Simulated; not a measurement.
Related cells compared by their size of the site moment on metal.

Cell A: Cr2O3 (corundum, R-3c), 10 atoms in the cell; spin state with PBE: moments up on 2 and down on 2 atoms, net moment 0.0 μB a cell, k-point mesh 8×8×8 on the run's own vectors.
```xyz
10
Lattice="-2.4691 4.2766 0.0000 -4.9382 0.0000 0.0000 -2.4691 1.4255 4.6016" Properties=species:S:1:pos:R:3 pbc="T T T"
Cr    -4.9382     2.8511     4.4371
Cr    -4.9382     2.8511     0.1645
Cr    -2.4691     1.4255     2.4654
Cr    -7.4073     4.2766     2.1363
O     -4.0071     1.4255     1.1504
O     -5.8693     4.2766     3.4512
O     -6.6383     2.7575     1.1504
O     -3.2381     2.9446     3.4512
O     -4.1692     4.3702     1.1504
O     -5.7072     1.3320     3.4512
```
Directions of the spins with PBE, in the order of the atoms (0 for none): - + + - 0 0 0 0 0 0.

Cell B: Cr2O3 (corundum, R-3c), 10 atoms in the cell; spin state with PBE: moments up on 2 and down on 2 atoms, net moment 0.0 μB a cell, k-point mesh 8×8×8 on the run's own vectors.
```yaml
crystal:
  lattice:
    - [-2.51768, 4.36075, 0.00000]
    - [-5.03536, 0.00000, 0.00000]
    - [-2.51768, 1.45358, 4.46213]
  atoms:
    - { symbol: Cr, position: [0.34646, 0.34646, 0.96062] }
    - { symbol: Cr, position: [0.65354, 0.65354, 0.03938] }
    - { symbol: Cr, position: [0.15354, 0.15354, 0.53938] }
    - { symbol: Cr, position: [0.84646, 0.84646, 0.46062] }
    - { symbol: O, position: [0.25000, 0.55713, 0.25000] }
    - { symbol: O, position: [0.75000, 0.44287, 0.75000] }
    - { symbol: O, position: [0.55713, 0.94287, 0.25000] }
    - { symbol: O, position: [0.44287, 0.05713, 0.75000] }
    - { symbol: O, position: [0.94287, 0.25000, 0.25000] }
    - { symbol: O, position: [0.05713, 0.75000, 0.75000] }
```
Directions of the spins with PBE, in the order of the atoms (0 for none): - - + + 0 0 0 0 0 0.

Cell C: Fe2O3 (corundum, R-3c), 10 atoms in the cell; spin state with PBE: moments up on 2 and down on 2 atoms, net moment 0.0 μB a cell, k-point mesh 8×8×8 on the run's own vectors.
```yaml
crystal:
  lattice:
    - [-2.52140, 4.36720, 0.00000]
    - [-5.04281, 0.00000, 0.00000]
    - [-2.52140, 1.45573, 4.62327]
  atoms:
    - { symbol: Fe, position: [0.85861, 0.85861, 0.42416] }
    - { symbol: Fe, position: [0.14139, 0.14139, 0.57584] }
    - { symbol: Fe, position: [0.64139, 0.64139, 0.07584] }
    - { symbol: Fe, position: [0.35861, 0.35861, 0.92416] }
    - { symbol: O, position: [0.43745, 0.06255, 0.75000] }
    - { symbol: O, position: [0.56255, 0.93745, 0.25000] }
    - { symbol: O, position: [0.06255, 0.75000, 0.75000] }
    - { symbol: O, position: [0.93745, 0.25000, 0.25000] }
    - { symbol: O, position: [0.75000, 0.43745, 0.75000] }
    - { symbol: O, position: [0.25000, 0.56255, 0.25000] }
```
Directions of the spins with PBE, in the order of the atoms (0 for none): - + + - 0 0 0 0 0 0.

Cell D: Fe2O3 (corundum, R-3c), 10 atoms in the cell; spin state with PBE: moments up on 2 and down on 2 atoms, net moment 0.0 μB a cell, k-point mesh 8×8×8 on the run's own vectors.
```
Fe2O3
1.0
   -2.50358     4.33632     0.00000
   -5.00715     0.00000     0.00000
   -2.50358     1.44544     4.62289
Fe O
4 6
Direct
  0.85604   0.85604   0.43188
  0.14396   0.14396   0.56812
  0.64396   0.64396   0.06812
  0.35604   0.35604   0.93188
  0.44023   0.05977   0.75000
  0.55977   0.94023   0.25000
  0.05977   0.75000   0.75000
  0.94023   0.25000   0.25000
  0.75000   0.44023   0.75000
  0.25000   0.55977   0.25000
```
Directions of the spins with PBE, in the order of the atoms (0 for none): + + - - 0 0 0 0 0 0.

Plane-wave PAW calculations with the program, its default PAW set, cutoff 420 eV, 500 eV for r2SCAN. The structures are at rest with PBE; other levels are single points on them. HSE06 runs on coarser k-point meshes. Neutral cells; Fermi-Dirac smearing of at most 0.05 eV in the solids, energies taken to zero width. The lattices are those relaxed with PBE, so at other levels the solids can be strained, which adds to the spread. No structure search was made; lower ones may exist. The d electrons get no Hubbard U. Spin states are those reached from the starting moments, not proven ground states. A dispersion term ran beside these levels; it doesn't touch the electrons. Spin density integrated in a sphere around each atom; mean over the atoms, with the range where they differ.

Values (μB):

```
system   PBE  r2SCAN  HSE06
------  ----  ------  -----
A       2.23    2.35   2.42
B       2.24    2.35   2.43
C       3.33    3.74   3.93
D       3.32    3.70   3.91
```

With PBE the value is lowest for A and highest for C. With r2SCAN the value is lowest for A and B and highest for C. With HSE06 the value is lowest for A and highest for C.
